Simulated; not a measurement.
System: interstitial C in WN (P-6m2) (neutral cell). Calculation: PBE, PAW (plane waves to 420 eV).

54-site cell at the relaxed PBE lattice, a 2×2×2 k-point mesh shifted by half a step along c, smearing 0.10 eV, spin-restricted, no finite-size correction. No zero-point or tunnelling terms. Spin-orbit coupling is left out. The host's phase is taken as given; its stability against other phases was not computed. Sites that were not tried may lie lower.

Barriers: single points on a 4×4×3 k-point mesh shifted by half a step along c at the bands' geometries (they differ from the bands' own by up to 0.17 eV, and are uncertain by about as much).

Relaxed starting cell (atoms counted from 1):

```xyz
55
Lattice="8.6006 0.0000 0.0000 -4.3003 7.4484 0.0000 0.0000 0.0000 8.7180" Properties=species:S:1:pos:R:3 pbc="T T T"
W     -0.0009     0.0729     1.2954
W      0.0016     0.1148     4.5029
W     -0.0017     0.0182     7.2559
W     -1.4557     2.4631     1.5008
W     -1.4584     2.4615     4.3854
W     -1.4059     2.4920     7.3089
W     -2.7981     4.9180     1.2955
W     -2.7594     4.8988     4.5029
W     -2.8462     4.9455     7.2566
W      2.8856     0.0040     1.4754
W      2.8874     0.0045     4.3836
W      2.8970     0.0107     7.2851
W      1.4599     2.4531     1.4503
W      1.4617     2.4687     4.3302
W      1.4064     2.4892     7.2630
W     -0.0064     4.9925     1.4532
W      0.0085     4.9866     4.3334
W     -0.0022     4.9283     7.2658
W      5.7176     0.0057     1.4211
W      5.7256    -0.0011     4.3245
W      5.7064     0.0072     7.2396
W      4.3031     2.4551     1.4228
W      4.3013     2.4656     4.3266
W      4.2987     2.4450     7.2414
W      2.7888     4.9135     1.3086
W      2.7824     4.9102     4.5170
W      2.8440     4.9459     7.2690
N      1.4791     0.8382    -0.0377
N      1.4191     0.7909     2.8764
N      1.4730     0.8547     5.8262
N     -0.0007     3.3030     0.0316
N      0.0028     3.3050     2.9119
N     -0.0021     3.3025     5.8504
N     -1.3960     5.8173    -0.0382
N     -1.4662     5.7888     2.8764
N     -1.3837     5.8035     5.8265
N      4.3003     0.8206     0.0144
N      4.3012     0.8212     2.9248
N      4.3016     0.8215     5.8229
N      2.8740     3.2534    -0.0374
N      2.8882     3.3301     2.8591
N      2.8589     3.2580     5.8281
N      1.3932     5.8176    -0.0354
N      1.4677     5.7914     2.8612
N      1.3905     5.8015     5.8311
N      7.1210     0.8355    -0.0353
N      7.1827     0.7904     2.8831
N      7.1332     0.8534     5.8392
N      5.7233     3.2552    -0.0329
N      5.7156     3.3318     2.8856
N      5.7452     3.2586     5.8415
N      4.2980     5.7856    -0.1291
N      4.3138     5.7930     3.6139
N      4.2992     5.7855     5.9908
C      4.2949     5.7832     2.2891
```

End state 1 differs by these moves (Å; atoms that move under 0.08 Å are left out):

| atom | element | Δx | Δy | Δz |
|---|---|---|---|---|
| 1 | W | 0.00 | 0.00 | 0.34 |
| 2 | W | 0.00 | -0.10 | -0.11 |
| 3 | W | 0.00 | 0.10 | -0.11 |
| 7 | W | 0.00 | 0.00 | 0.34 |
| 8 | W | -0.09 | 0.05 | -0.11 |
| 9 | W | 0.09 | -0.05 | -0.11 |
| 19 | W | 0.00 | 0.00 | 0.08 |
| 20 | W | -0.02 | 0.01 | 0.08 |
| 21 | W | 0.02 | -0.01 | 0.08 |
| 22 | W | 0.00 | 0.00 | 0.08 |
| 23 | W | 0.00 | -0.02 | 0.08 |
| 24 | W | 0.00 | 0.02 | 0.08 |
| 25 | W | 0.00 | 0.00 | 0.31 |
| 26 | W | 0.06 | 0.04 | -0.14 |
| 27 | W | -0.06 | -0.04 | -0.14 |
| 28 | N | -0.06 | -0.05 | 0.09 |
| 29 | N | 0.06 | 0.05 | 0.09 |
| 34 | N | -0.07 | -0.03 | 0.09 |
| 35 | N | 0.07 | 0.03 | 0.09 |
| 40 | N | 0.01 | 0.08 | 0.10 |
| 41 | N | -0.01 | -0.08 | 0.10 |
| 43 | N | 0.07 | -0.03 | 0.10 |
| 44 | N | -0.07 | 0.03 | 0.10 |
| 46 | N | 0.06 | -0.04 | 0.08 |
| 47 | N | -0.06 | 0.05 | 0.08 |
| 49 | N | -0.01 | 0.08 | 0.08 |
| 50 | N | 0.01 | -0.08 | 0.08 |
| 52 | N | 0.01 | 0.01 | -0.56 |
| 53 | N | -0.02 | -0.01 | -0.56 |
| 54 | N | 0.00 | 0.00 | -0.34 |
| 55 | C | 0.00 | 0.00 | -1.65 |

Estimate the forward and backward barriers to end state 1 that PBE, PAW returns for this input.

forward 3.33 eV, backward 3.33 eV; at the saddle point atom 55 has neighbours 2 N at 1.85; 3 W at 1.99 Å. The saddle point's order was not checked, and it lies on a symmetry element of the cell, where a band can be held.
